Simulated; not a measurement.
Structure of molten Zn$_{24}$Sb$_{24}$ (periodic cell): The frame is taken from the liquid, at a set temperature of 1150 K (mean kinetic temperature of the stretch 1181 K), run with the CHGNet potential and a short-range wall. The volume is set by the preparation, not predicted. It is a model cell: composition and starting density were chosen by hand, and all elements were melted together. Levels lie close to the Fermi energy in this frame, and no moments were tried. The stretch lasted under a few ps.

```
CELL_PARAMETERS angstrom
     10.83517     0.00000     0.00000
      0.00000    10.83517     0.00000
      0.00000     0.00000    10.83517
ATOMIC_POSITIONS crystal
  Zn 0.23374 0.04409 0.04976
  Zn 0.33677 0.33400 0.42601
  Zn 0.19910 0.46208 0.22891
  Zn 0.48158 0.81715 0.43172
  Zn 0.12427 0.85417 0.97524
  Zn 0.61378 0.68646 0.28562
  Zn 0.30203 0.07124 0.33396
  Zn 0.88151 0.89257 0.10079
  Zn 0.82079 0.02188 0.40884
  Zn 0.62130 0.99439 0.91348
  Zn 0.87162 0.76940 0.86345
  Zn 0.47841 0.53878 0.81030
  Zn 0.15792 0.03433 0.81466
  Zn 0.04385 0.52771 0.72624
  Zn 0.18297 0.62387 0.95893
  Zn 0.13972 0.23192 0.40416
  Zn 0.57005 0.41877 0.59115
  Zn 0.48911 0.08679 0.41514
  Zn 0.37494 0.57031 0.02040
  Zn 0.71401 0.99461 0.66303
  Zn 0.71598 0.59823 0.76044
  Zn 0.04254 0.67225 0.15815
  Zn 0.62311 0.51894 0.13396
  Zn 0.95620 0.30893 0.75255
  Sb 0.68515 0.92137 0.24516
  Sb 0.27423 0.49066 0.66052
  Sb 0.78864 0.22557 0.61273
  Sb 0.48209 0.33516 0.00042
  Sb 0.82454 0.60798 0.06845
  Sb 0.50457 0.10868 0.69640
  Sb 0.73619 0.18989 0.01215
  Sb 0.38488 0.90926 0.83939
  Sb 0.17905 0.23947 0.66925
  Sb 0.29193 0.80313 0.20638
  Sb 0.02892 0.78020 0.67916
  Sb 0.10591 0.21805 0.16756
  Sb 0.81899 0.51164 0.54746
  Sb 0.03902 0.42910 0.96727
  Sb 0.57078 0.33339 0.31015
  Sb 0.30875 0.60688 0.36285
  Sb 0.82637 0.24522 0.25272
  Sb 0.00005 0.81536 0.36613
  Sb 0.48056 0.01986 0.12384
  Sb 0.60415 0.70170 0.97413
  Sb 0.96663 0.49942 0.32947
  Sb 0.50436 0.76371 0.65190
  Sb 0.93872 0.06917 0.94179
  Sb 0.14681 0.99457 0.54109
```

These are PBE-D3(BJ), scalar-relativistic without spin-orbit coupling (plane waves to 420 eV, PAW) values and carry that method's errors. Sampling: one k-point at (1/4, 1/4, 1/4); Fermi-Dirac width 0.1 eV; no spin polarisation. One k-point is coarse where levels lie close to the Fermi energy, as here: forces can move by some tenths of an eV/Å on a denser mesh.

Task: What static pressure (without the ions' kinetic part) does the frame have on this sampling and cutoff?

Result: -1.40 GPa

Task: Predict the force on each atom.

Result: 
```json
[
 {"atom": "Zn1", "Fx": "0.18", "Fy": "0.16", "Fz": "0.18"},
 {"atom": "Zn2", "Fx": "0.53", "Fy": "0.42", "Fz": "0.00"},
 {"atom": "Zn3", "Fx": "-0.59", "Fy": "-1.18", "Fz": "-0.99"},
 {"atom": "Zn4", "Fx": "-0.44", "Fy": "0.49", "Fz": "-1.15"},
 {"atom": "Zn5", "Fx": "-0.35", "Fy": "-0.79", "Fz": "0.00"},
 {"atom": "Zn6", "Fx": "-0.27", "Fy": "-0.32", "Fz": "0.15"},
 {"atom": "Zn7", "Fx": "-1.49", "Fy": "-0.43", "Fz": "-0.86"},
 {"atom": "Zn8", "Fx": "0.51", "Fy": "-0.37", "Fz": "0.10"},
 {"atom": "Zn9", "Fx": "0.59", "Fy": "0.54", "Fz": "0.86"},
 {"atom": "Zn10", "Fx": "0.23", "Fy": "-0.39", "Fz": "-0.41"},
 {"atom": "Zn11", "Fx": "-0.38", "Fy": "0.29", "Fz": "0.15"},
 {"atom": "Zn12", "Fx": "0.04", "Fy": "-0.50", "Fz": "-0.64"},
 {"atom": "Zn13", "Fx": "0.14", "Fy": "-0.13", "Fz": "-0.22"},
 {"atom": "Zn14", "Fx": "-0.42", "Fy": "0.49", "Fz": "-0.26"},
 {"atom": "Zn15", "Fx": "-0.92", "Fy": "0.71", "Fz": "-0.53"},
 {"atom": "Zn16", "Fx": "-0.42", "Fy": "0.07", "Fz": "0.68"},
 {"atom": "Zn17", "Fx": "0.05", "Fy": "-0.11", "Fz": "0.06"},
 {"atom": "Zn18", "Fx": "1.79", "Fy": "0.10", "Fz": "0.82"},
 {"atom": "Zn19", "Fx": "0.96", "Fy": "-0.43", "Fz": "0.83"},
 {"atom": "Zn20", "Fx": "0.47", "Fy": "-0.98", "Fz": "0.02"},
 {"atom": "Zn21", "Fx": "-0.27", "Fy": "0.08", "Fz": "-0.23"},
 {"atom": "Zn22", "Fx": "0.70", "Fy": "0.49", "Fz": "-0.08"},
 {"atom": "Zn23", "Fx": "-1.38", "Fy": "-1.55", "Fz": "0.68"},
 {"atom": "Zn24", "Fx": "0.04", "Fy": "0.09", "Fz": "0.43"},
 {"atom": "Sb25", "Fx": "0.05", "Fy": "-0.36", "Fz": "0.45"},
 {"atom": "Sb26", "Fx": "1.11", "Fy": "0.32", "Fz": "-0.26"},
 {"atom": "Sb27", "Fx": "-0.56", "Fy": "0.43", "Fz": "-0.75"},
 {"atom": "Sb28", "Fx": "0.26", "Fy": "0.24", "Fz": "0.23"},
 {"atom": "Sb29", "Fx": "1.89", "Fy": "-0.63", "Fz": "-0.44"},
 {"atom": "Sb30", "Fx": "-0.44", "Fy": "0.59", "Fz": "-0.12"},
 {"atom": "Sb31", "Fx": "-1.52", "Fy": "1.23", "Fz": "0.04"},
 {"atom": "Sb32", "Fx": "-0.53", "Fy": "-0.12", "Fz": "-0.21"},
 {"atom": "Sb33", "Fx": "0.19", "Fy": "0.01", "Fz": "-0.11"},
 {"atom": "Sb34", "Fx": "-0.20", "Fy": "1.49", "Fz": "-0.50"},
 {"atom": "Sb35", "Fx": "0.21", "Fy": "-0.16", "Fz": "-0.11"},
 {"atom": "Sb36", "Fx": "-0.14", "Fy": "0.27", "Fz": "-0.42"},
 {"atom": "Sb37", "Fx": "-0.02", "Fy": "-0.18", "Fz": "0.75"},
 {"atom": "Sb38", "Fx": "-0.91", "Fy": "-0.15", "Fz": "-0.10"},
 {"atom": "Sb39", "Fx": "-0.26", "Fy": "0.08", "Fz": "0.39"},
 {"atom": "Sb40", "Fx": "1.07", "Fy": "0.00", "Fz": "1.85"},
 {"atom": "Sb41", "Fx": "0.25", "Fy": "0.08", "Fz": "0.78"},
 {"atom": "Sb42", "Fx": "-0.22", "Fy": "0.37", "Fz": "0.46"},
 {"atom": "Sb43", "Fx": "-0.67", "Fy": "0.41", "Fz": "0.02"},
 {"atom": "Sb44", "Fx": "-0.81", "Fy": "1.68", "Fz": "-1.06"},
 {"atom": "Sb45", "Fx": "0.41", "Fy": "-0.38", "Fz": "-0.09"},
 {"atom": "Sb46", "Fx": "0.36", "Fy": "-0.43", "Fz": "0.75"},
 {"atom": "Sb47", "Fx": "1.11", "Fy": "-1.14", "Fz": "-0.60"},
 {"atom": "Sb48", "Fx": "0.06", "Fy": "-0.42", "Fz": "-0.53"}
]
```
(forces in eV/Å)
